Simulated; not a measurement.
**PbI2 (R-3m, No. 166, 6 atoms in the cell; start mp-569595)**

Level of theory: r²SCAN (plane waves, PAW).

Settings: plane-wave cutoff 560 eV, 8×8×8 k mesh, Fermi–Dirac smearing 0.01 eV, scalar-relativistic PAW data made under PBE.

Cell (relaxed at this level):

```
CELL_PARAMETERS angstrom
      2.31335     1.33561    14.66610
     -2.31335     1.33561    14.66610
      0.00000    -2.67123    14.66610
ATOMIC_POSITIONS crystal
  Pb 0.58314 0.58314 0.58314
  Pb 0.41686 0.41686 0.41686
  I  0.12585 0.12585 0.12585
  I  0.87415 0.87415 0.87415
  I  0.29212 0.29212 0.29212
  I  0.70788 0.70788 0.70788
```

- band gap: 2.78 eV (on the SCF k mesh)

Note: the relaxation could not lower the start's symmetry, so the cell can be a saddle point above a distorted one; the cell has widely spaced layers and the level no dispersion term, so their spacing and the moduli can rest on weak binding.

Spin–orbit coupling is not included; with these elements it can move the gap by several tenths of an eV or more.

The computed numbers hold no vibrational or temperature effects.

Cost on a shared machine: around 8 core-minutes (rough).

A start named mp-… is a Materials Project structure, which need not be a measured phase.

The program is an electronic-structure code.
